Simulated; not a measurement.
A frame of ab initio MD of a melt of Ga36O53 on one leg of its quench (1520 K at the leg's start), 945 fs into this leg, kinetic temperature 1289 K, at a set volume. The leg lasts 0.9 ps and starts with fresh velocities, so the frame isn't in equilibrium. It is a model cell: composition and starting density were chosen by hand, and all elements were melted together. Formal charges leave 2 electrons over.

```
Ga36O53
1.0
   10.45448     0.00000     0.00000
    0.00000    10.45448     0.00000
    0.00000     0.00000    10.45448
Ga O
36 53
Direct
  0.26343   0.88205   0.83177
  0.01176   0.70552   0.99636
  0.75982   0.67594   0.37796
  0.60803   0.95048   0.32257
  0.30459   0.60080   0.65206
  0.83033   0.44958   0.51506
  0.81637   0.97889   0.07305
  0.92827   0.29439   0.04281
  0.72035   0.67792   0.05688
  0.46176   0.45759   0.45969
  0.20973   0.55282   0.21855
  0.82549   0.13439   0.81351
  0.15069   0.22724   0.26986
  0.13916   0.17602   0.91403
  0.47545   0.90501   0.04508
  0.08911   0.74796   0.44648
  0.83051   0.93815   0.55480
  0.37195   0.10710   0.44926
  0.49184   0.15554   0.83582
  0.98256   0.93303   0.29408
  0.97749   0.90748   0.78661
  0.33360   0.24744   0.67597
  0.29332   0.90849   0.31368
  0.93783   0.45872   0.81485
  0.23866   0.46606   0.91188
  0.05680   0.17585   0.55133
  0.70580   0.65828   0.70655
  0.60369   0.19440   0.08014
  0.65088   0.18789   0.54630
  0.48091   0.47823   0.13375
  0.82033   0.19418   0.32128
  0.49453   0.81264   0.54681
  0.93297   0.51535   0.24446
  0.48573   0.67417   0.85447
  0.64613   0.40318   0.89478
  0.15374   0.43903   0.53506
  0.75890   0.62000   0.21968
  0.37218   0.80994   0.96231
  0.00222   0.21198   0.38676
  0.81124   0.41796   0.96811
  0.47544   0.08120   0.01403
  0.04132   0.56821   0.11690
  0.28384   0.11755   0.27916
  0.66344   0.89248   0.06800
  0.90471   0.55463   0.40671
  0.10329   0.21527   0.09377
  0.50358   0.25360   0.44768
  0.54910   0.76354   0.69596
  0.65324   0.99413   0.50923
  0.20072   0.40198   0.32854
  0.34366   0.57817   0.81778
  0.40416   0.62878   0.51296
  0.38907   0.06024   0.74395
  0.61945   0.10369   0.25504
  0.92379   0.34316   0.21728
  0.44788   0.89220   0.20783
  0.20809   0.71575   0.29375
  0.09148   0.51219   0.86657
  0.60764   0.54282   0.78350
  0.63166   0.78392   0.41554
  0.54664   0.60495   0.01331
  0.76216   0.28969   0.46508
  0.91688   0.80614   0.41652
  0.28889   0.77345   0.68506
  0.70511   0.56974   0.51057
  0.22486   0.17108   0.56662
  0.28432   0.26492   0.85841
  0.88402   0.00830   0.91608
  0.30623   0.41704   0.61704
  0.99780   0.36303   0.59749
  0.49826   0.28831   0.73082
  0.12286   0.60524   0.54477
  0.15279   0.01483   0.83593
  0.84963   0.79851   0.68868
  0.51986   0.44941   0.28504
  0.36325   0.93733   0.46975
  0.56815   0.34286   0.04117
  0.93424   0.87095   0.13737
  0.85573   0.67637   0.94024
  0.74417   0.10972   0.65455
  0.67409   0.21675   0.87125
  0.96800   0.24379   0.85480
  0.86010   0.55012   0.68597
  0.09735   0.77706   0.87057
  0.98515   0.02122   0.64182
  0.83047   0.02020   0.36271
  0.31651   0.49561   0.07611
  0.80231   0.15741   0.10321
  0.13137   0.91813   0.40687
```

Computed with PBE, scalar-relativistic without spin-orbit coupling (plane waves to 420 eV, PAW). Sampling: the zone centre alone; Fermi-Dirac width 0.1 eV; no spin polarisation.

Predict the force on each atom.


```json
[
 {"atom": "Ga1", "Fx": "0.53", "Fy": "-1.11", "Fz": "-1.68"},
 {"atom": "Ga2", "Fx": "0.47", "Fy": "-0.48", "Fz": "1.34"},
 {"atom": "Ga3", "Fx": "0.53", "Fy": "0.61", "Fz": "2.33"},
 {"atom": "Ga4", "Fx": "0.31", "Fy": "-1.55", "Fz": "1.21"},
 {"atom": "Ga5", "Fx": "-1.25", "Fy": "2.39", "Fz": "-0.30"},
 {"atom": "Ga6", "Fx": "0.69", "Fy": "-1.54", "Fz": "3.21"},
 {"atom": "Ga7", "Fx": "-0.97", "Fy": "0.59", "Fz": "-0.18"},
 {"atom": "Ga8", "Fx": "-0.96", "Fy": "-0.97", "Fz": "0.94"},
 {"atom": "Ga9", "Fx": "-0.40", "Fy": "0.68", "Fz": "-0.18"},
 {"atom": "Ga10", "Fx": "0.98", "Fy": "0.23", "Fz": "-1.40"},
 {"atom": "Ga11", "Fx": "-0.17", "Fy": "-0.07", "Fz": "-0.21"},
 {"atom": "Ga12", "Fx": "-1.43", "Fy": "1.24", "Fz": "-1.56"},
 {"atom": "Ga13", "Fx": "-1.13", "Fy": "1.39", "Fz": "-0.13"},
 {"atom": "Ga14", "Fx": "0.43", "Fy": "-1.09", "Fz": "-0.06"},
 {"atom": "Ga15", "Fx": "3.04", "Fy": "2.75", "Fz": "0.12"},
 {"atom": "Ga16", "Fx": "0.37", "Fy": "-1.46", "Fz": "0.13"},
 {"atom": "Ga17", "Fx": "-0.67", "Fy": "0.19", "Fz": "0.19"},
 {"atom": "Ga18", "Fx": "0.04", "Fy": "3.27", "Fz": "-0.49"},
 {"atom": "Ga19", "Fx": "1.32", "Fy": "-1.66", "Fz": "2.41"},
 {"atom": "Ga20", "Fx": "-1.09", "Fy": "-0.11", "Fz": "1.56"},
 {"atom": "Ga21", "Fx": "0.86", "Fy": "-1.10", "Fz": "0.65"},
 {"atom": "Ga22", "Fx": "0.86", "Fy": "-0.38", "Fz": "2.40"},
 {"atom": "Ga23", "Fx": "-0.44", "Fy": "-1.23", "Fz": "-2.36"},
 {"atom": "Ga24", "Fx": "-1.31", "Fy": "-0.14", "Fz": "-0.52"},
 {"atom": "Ga25", "Fx": "4.00", "Fy": "-1.66", "Fz": "0.71"},
 {"atom": "Ga26", "Fx": "-3.00", "Fy": "-0.47", "Fz": "0.83"},
 {"atom": "Ga27", "Fx": "3.49", "Fy": "0.81", "Fz": "-2.79"},
 {"atom": "Ga28", "Fx": "1.93", "Fy": "-6.86", "Fz": "2.79"},
 {"atom": "Ga29", "Fx": "-3.66", "Fy": "-0.27", "Fz": "-1.03"},
 {"atom": "Ga30", "Fx": "0.16", "Fy": "0.61", "Fz": "-3.01"},
 {"atom": "Ga31", "Fx": "0.49", "Fy": "0.47", "Fz": "-1.09"},
 {"atom": "Ga32", "Fx": "-1.27", "Fy": "0.23", "Fz": "-2.20"},
 {"atom": "Ga33", "Fx": "-1.40", "Fy": "-0.40", "Fz": "-1.29"},
 {"atom": "Ga34", "Fx": "-0.96", "Fy": "0.07", "Fz": "0.03"},
 {"atom": "Ga35", "Fx": "0.57", "Fy": "-0.15", "Fz": "-1.53"},
 {"atom": "Ga36", "Fx": "-2.59", "Fy": "-1.47", "Fz": "-2.27"},
 {"atom": "O37", "Fx": "0.83", "Fy": "-0.86", "Fz": "-2.81"},
 {"atom": "O38", "Fx": "-1.10", "Fy": "-1.71", "Fz": "-2.89"},
 {"atom": "O39", "Fx": "1.66", "Fy": "-1.30", "Fz": "-0.48"},
 {"atom": "O40", "Fx": "1.51", "Fy": "0.53", "Fz": "-1.03"},
 {"atom": "O41", "Fx": "0.65", "Fy": "1.38", "Fz": "-1.29"},
 {"atom": "O42", "Fx": "1.32", "Fy": "0.62", "Fz": "0.62"},
 {"atom": "O43", "Fx": "0.90", "Fy": "-1.45", "Fz": "1.52"},
 {"atom": "O44", "Fx": "-0.25", "Fy": "-2.33", "Fz": "-0.14"},
 {"atom": "O45", "Fx": "2.65", "Fy": "0.90", "Fz": "-1.59"},
 {"atom": "O46", "Fx": "-0.71", "Fy": "0.20", "Fz": "-1.53"},
 {"atom": "O47", "Fx": "-1.41", "Fy": "-0.80", "Fz": "1.66"},
 {"atom": "O48", "Fx": "1.92", "Fy": "-0.77", "Fz": "3.28"},
 {"atom": "O49", "Fx": "-2.55", "Fy": "-0.36", "Fz": "-1.61"},
 {"atom": "O50", "Fx": "-0.35", "Fy": "0.52", "Fz": "0.51"},
 {"atom": "O51", "Fx": "-0.05", "Fy": "-1.58", "Fz": "1.76"},
 {"atom": "O52", "Fx": "1.63", "Fy": "-0.85", "Fz": "-1.41"},
 {"atom": "O53", "Fx": "-0.59", "Fy": "-1.38", "Fz": "-1.14"},
 {"atom": "O54", "Fx": "0.11", "Fy": "2.71", "Fz": "-1.21"},
 {"atom": "O55", "Fx": "-1.05", "Fy": "0.26", "Fz": "-0.38"},
 {"atom": "O56", "Fx": "-1.22", "Fy": "-0.28", "Fz": "4.48"},
 {"atom": "O57", "Fx": "-0.17", "Fy": "-0.09", "Fz": "0.08"},
 {"atom": "O58", "Fx": "-2.46", "Fy": "0.52", "Fz": "-0.45"},
 {"atom": "O59", "Fx": "-0.69", "Fy": "-1.53", "Fz": "1.56"},
 {"atom": "O60", "Fx": "-1.95", "Fy": "1.67", "Fz": "-1.06"},
 {"atom": "O61", "Fx": "1.94", "Fy": "0.87", "Fz": "1.13"},
 {"atom": "O62", "Fx": "0.97", "Fy": "1.13", "Fz": "-1.29"},
 {"atom": "O63", "Fx": "-0.36", "Fy": "-0.87", "Fz": "0.25"},
 {"atom": "O64", "Fx": "-0.05", "Fy": "2.23", "Fz": "0.18"},
 {"atom": "O65", "Fx": "-3.11", "Fy": "0.32", "Fz": "1.24"},
 {"atom": "O66", "Fx": "1.45", "Fy": "-0.29", "Fz": "-1.46"},
 {"atom": "O67", "Fx": "-1.55", "Fy": "2.06", "Fz": "0.71"},
 {"atom": "O68", "Fx": "0.74", "Fy": "-1.29", "Fz": "-1.88"},
 {"atom": "O69", "Fx": "-0.10", "Fy": "0.19", "Fz": "-1.04"},
 {"atom": "O70", "Fx": "1.41", "Fy": "-1.16", "Fz": "-0.20"},
 {"atom": "O71", "Fx": "0.65", "Fy": "1.81", "Fz": "-1.63"},
 {"atom": "O72", "Fx": "0.85", "Fy": "1.44", "Fz": "0.68"},
 {"atom": "O73", "Fx": "-1.39", "Fy": "1.00", "Fz": "0.81"},
 {"atom": "O74", "Fx": "-0.51", "Fy": "1.97", "Fz": "-0.45"},
 {"atom": "O75", "Fx": "0.14", "Fy": "0.01", "Fz": "4.27"},
 {"atom": "O76", "Fx": "2.51", "Fy": "-1.46", "Fz": "1.32"},
 {"atom": "O77", "Fx": "-2.53", "Fy": "5.55", "Fz": "-0.02"},
 {"atom": "O78", "Fx": "1.44", "Fy": "-0.71", "Fz": "0.33"},
 {"atom": "O79", "Fx": "-2.64", "Fy": "0.10", "Fz": "0.24"},
 {"atom": "O80", "Fx": "3.78", "Fy": "-0.64", "Fz": "4.54"},
 {"atom": "O81", "Fx": "0.00", "Fy": "-0.52", "Fz": "1.06"},
 {"atom": "O82", "Fx": "0.77", "Fy": "1.02", "Fz": "0.80"},
 {"atom": "O83", "Fx": "-0.16", "Fy": "-1.57", "Fz": "0.81"},
 {"atom": "O84", "Fx": "0.00", "Fy": "1.60", "Fz": "-0.75"},
 {"atom": "O85", "Fx": "-0.65", "Fy": "0.43", "Fz": "-1.21"},
 {"atom": "O86", "Fx": "1.68", "Fy": "-0.29", "Fz": "-0.86"},
 {"atom": "O87", "Fx": "-1.83", "Fy": "0.09", "Fz": "0.45"},
 {"atom": "O88", "Fx": "0.01", "Fy": "0.52", "Fz": "0.44"},
 {"atom": "O89", "Fx": "-0.46", "Fy": "1.08", "Fz": "-1.44"}
]
```
(forces in eV/Å)
